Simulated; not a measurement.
# Response to strain in NaCl

Start from NaCl in the rock salt structure (space group Fm-3m, No. 225; a = 5.6955 Å).

Strains are applied to the cell and any free atomic positions relax.

The values are results of PBE/PAW, no spin-orbit coupling, not measurements.

| case | shortest interatomic distance | pressure | electron mass |
|---|---|---|---|
| base | 2.848 Å | 0.0 kbar | 0.40 mₑ (at Γ) |
| isotropic strain −3.00 % | 2.762 Å | 26.8 kbar | 0.39 mₑ (at Γ) |
| isotropic strain −2.50 % | 2.777 Å | 21.5 kbar | 0.39 mₑ (at Γ) |
| isotropic strain −1.50 % | 2.805 Å | 12.0 kbar | 0.40 mₑ (at Γ) |
| isotropic strain −1.00 % | 2.819 Å | 7.7 kbar | 0.40 mₑ (at Γ) |
| isotropic strain −0.50 % | 2.834 Å | 3.7 kbar | 0.40 mₑ (at Γ) |
| isotropic strain +1.00 % | 2.876 Å | -6.6 kbar | 0.41 mₑ (at Γ) |
| isotropic strain +1.50 % | 2.890 Å | -9.5 kbar | 0.41 mₑ (at Γ) |
| isotropic strain +2.00 % | 2.905 Å | -12.2 kbar | 0.41 mₑ (at Γ) |
| isotropic strain +3.00 % | 2.933 Å | -17.1 kbar | 0.41 mₑ (at Γ) |

The levels and masses belong to the bands next to the band gap. Masses are band curvatures over ±0.01 Å⁻¹ around the edge. No phonon test of stability was made.
